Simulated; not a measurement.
Consider the following.

```xyz
4
Lattice="4.4840 0.0000 0.0000 -2.2420 3.8833 0.0000 0.0000 0.0000 7.3727" Properties=species:S:1:pos:R:3 pbc="T T T"
Cd     0.0000     2.5888     3.6916
Cd     2.2420     1.2944     0.0052
Te     2.2420     1.2944     2.7595
Te     0.0000     2.5888     6.4459
```

A single point on CdTe with a change (pressure 3 GPa), its geometry relaxed with PBEsol.

Calculations: PBEsol, PAW, 420 eV (noncollinear with spin-orbit coupling). Γ-centred 8×8×5 mesh, Fermi–Dirac width 0.05 eV.

Q: Predict the hole mass and electron mass.

A: 
```json
{
  "hole_mass": "1.0 mₑ along c, 0.091 mₑ across (at Γ)",
  "electron_mass": "0.056 mₑ along c, 0.062 mₑ across (at Γ)"
}
```

Single points use the geometry relaxed with PBEsol. The levels and masses belong to the bands next to the band gap. Load acts through the strain it causes; cell and atoms are relaxed under it. Masses are band curvatures over ±0.01 Å⁻¹ around the edge. No phonon test of stability was made. The cell was made from CdTe in the wurtzite structure (space group P6_3mc, No. 186; a cell from a computed database, its experimental status unchecked) by this change: pressure 3 GPa. This is not the structure that CdTe has at room temperature and ambient pressure.
